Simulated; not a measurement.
Base system: Si in the diamond structure (space group Fd-3m, No. 227; a = 5.434 Å). Axes: x, y, z lie along the cube axes.

Level of theory: DFT with PBEsol, PAW potentials and a 420 eV plane-wave cutoff, no spin-orbit coupling.

One thing is altered: the cell is scaled by 0.9881 in all directions, atoms relaxed at fixed cell.

Task: Predict the stress tensor and what it implies for the stiffness.

Result: Stress of the strained cell less that of the base (GPa, compression positive):
```
   3.63    0.00    0.00
   0.00    3.63    0.00
   0.00    0.00    3.63
```

Then B = −ΔP/(ΔV/V₀) with ΔV/V₀ = -0.0353 gives secant stiffness values (nonlinear terms included at this strain): B ≈ 103 GPa.

As a check, the harmonic strain energy −½ V₀ Δσ:ε is 8.1 meV/atom; the computed energy rise is 7.8 meV/atom.

No phonon test of stability was made.
